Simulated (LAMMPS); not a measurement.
Cu (fcc) with 25 % of Cu sites Ni at 1670 K and zero pressure, started from the melt, with several potentials, in cells of their own sizes.

Potentials compared:
- EAM-type CuNi.eam.alloy: classical MD, pair style eam/alloy, file CuNi.eam.alloy (LAMMPS); Onat and Durukanoglu, J Phys Cond Matt, 26, 035404 (2014)
- EAM-type smf7: classical MD, pair style eam, the elements' _smf7.eam files (smf7) (LAMMPS); Foiles, Phys Rev B 32, 7685 (1985)
- EAM-type universal-3 set of Foiles, Baskes and Daw: classical MD, pair style eam, the elements' _u3.eam files (universal-3 set of Foiles, Baskes and Daw) (LAMMPS); Foiles et al, Phys Rev B, 33, 7983 (1986)

| potential | state | volume | first peak of g(r), Cu-Ni | coordination number of Cu by Ni | self-diffusion coefficient of Cu (not corrected for cell size) | viscosity | mean phonon frequency | rough cost (ms per atom and simulated ps) |
|---|---|---|---|---|---|---|---|---|
| EAM-type CuNi.eam.alloy | liquid | 13.4896 ± 0.0009 Å³/atom | 2.48 Å, height 2.6 | 3.22 (counted to 3.50 Å) | (4.67 ± 0.05) × 10^-5 cm²/s | - | 4.5 THz | 1 to 3 |
| EAM-type smf7 | liquid | 13.943 ± 0.002 Å³/atom | 2.49 Å, height 2.6 | 3.08 (counted to 3.50 Å) | (5.86 ± 0.06) × 10^-5 cm²/s | 2.7 ± 0.2 mPa s | 4.4 THz | 0.3 to 1 |
| EAM-type universal-3 set of Foiles, Baskes and Daw | liquid | 13.590 ± 0.003 Å³/atom | 2.47 Å, height 2.7 | 3.20 (counted to 3.50 Å) | (5.21 ± 0.06) × 10^-5 cm²/s | 2.8 ± 0.3 mPa s | 4.4 THz | 1 to 3 |

Costs are rough: whole-run CPU time with set-up and analysis, from shared machines, in bands a factor of about three wide.

Caution: a run this short can hold a crystal over, or a liquid under, the potential's own melting point, which these runs don't give.

States go by the mean squared displacement: a species diffuses where it passes 1.5 Å², still rises and gives D over 1e-6 cm²/s; a crystal has left its structure where atoms lie 0.35 Å off their sites on average or a cubic box changes its shape by 3 %, or the axial ratios of another lie 8 % off the starting cell's, which the potential's own relaxation can also do.

Errors of D are the spread over four groups of atoms in one short run; a floor of about 5 %, a picked value, is safer.

Uncertainties are statistical and leave out the potential's own error.
